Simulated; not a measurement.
Consider a (111) superlattice of 4 double layers of GaSb and 5 of InSb (both in the zinc blende type), in-plane lattice that of InSb; the cell holds Ga4Sb9In5.

Computed with PBE (plane waves to 420 eV, PAW). Scalar-relativistic, without spin–orbit coupling; with elements this heavy it can move edges by tenths of an eV. Its k-point mesh 9×9×1, Fermi–Dirac width 0.01 eV.

Predict its period and gap.


| Item | Result |
|---|---|
| period | 33.10 Å |
| in-plane lattice vector | 4.692 Å |
| strain of bulk GaSb held on this lattice, in plane and along the normal | +6.79 %, then -2.77 % |
| PBE gap of the superlattice over the mesh and listed points off it | under 0.05 eV |
| slope of the mean potential energy in GaSb, along the normal that points from cation to anion in the upright bonds | -1.2 MV/cm × e |
| slope of the mean potential energy in InSb, same direction | +0.9 MV/cm × e |
